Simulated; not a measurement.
# Worked sum: surface energy of the CaO(100) slab, the mean of its two faces

We look at the surface energy of the CaO(100) slab, the mean of its two faces. Reaction: 7 CaO (rock salt) → cell A.

A: a slab of CaO (rock salt, Fm-3m) cut along (100), 14 atoms, square cell of 3.42 Å (11.7 Å²), symmetry P4/mmm, 14.4 Å thick under 16 Å of vacuum, in-plane vectors held at the crystal's; planes from bottom to top: CaO × 7; all atoms within 0.5 Å of the crystal's sites, so no reconstruction; spin state with PBE: run without spin.

Setting: static, neutral cells (PAW) whose structures rest at the PBE level. The program runs with its PAW set soft_1. Other levels take these structures. The lattices are those relaxed with PBE, so at other levels the solids can be strained, which adds to the spread. A dispersion term (D3(BJ), or D4 for r2SCAN) was computed beside these levels and is taken off wherever the name lacks it.

Total energies of the cells in eV, at zero smearing width. They compare only within one column; the weights balance every element.

| cell | atoms | weight | PBE | PBE+D3(BJ) |
|---|---|---|---|---|
| A: CaO(100) slab | 14 | +1 | -16713.16252 | -16716.40184 |
| CaO (rock salt) | 2 | −7 | -2387.72861 | -2388.26473 |

PBE: (-16713.16252) − 7 × (-2387.72861) = 0.9377 eV; dividing by 2 × 11.668 Å² and converting at 16.022 J/m² per eV/Å² gives 0.64 J/m².

PBE+D3(BJ): (-16716.40184) − 7 × (-2388.26473) = 1.4512 eV; dividing by 2 × 11.668 Å² and converting at 16.022 J/m² per eV/Å² gives 1.00 J/m².
